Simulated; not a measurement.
Take HgSe in the zinc blende structure (space group F-43m, No. 216; a = 6.260 Å) as the base. Axes: x, y, z lie along the cube axes.

Calculations: PBE, no SOC.

Before the change:

| Item | Result |
|---|---|
| Volume per atom | 30.66 Å³ |
| Pressure | 0.0 GPa |

The change: compressive biaxial strain of 0.83 % in the plane normal to [111], as in epitaxy on a mismatched substrate; the out-of-plane cell vector and the atoms relax.

**Question.** Predict the new volume per atom, energy relative to the base and pressure.

**Answer.** The volume per atom shrinks by 0.30 Å³ (30.66 Å³ → 30.36 Å³); the energy rises by 1.0 meV/atom; the pressure (mean of the normal stresses, compression positive) goes from zero to 0.4 GPa.

Whether these cells are dynamically stable was not tested. The final runs are not spin-polarised.
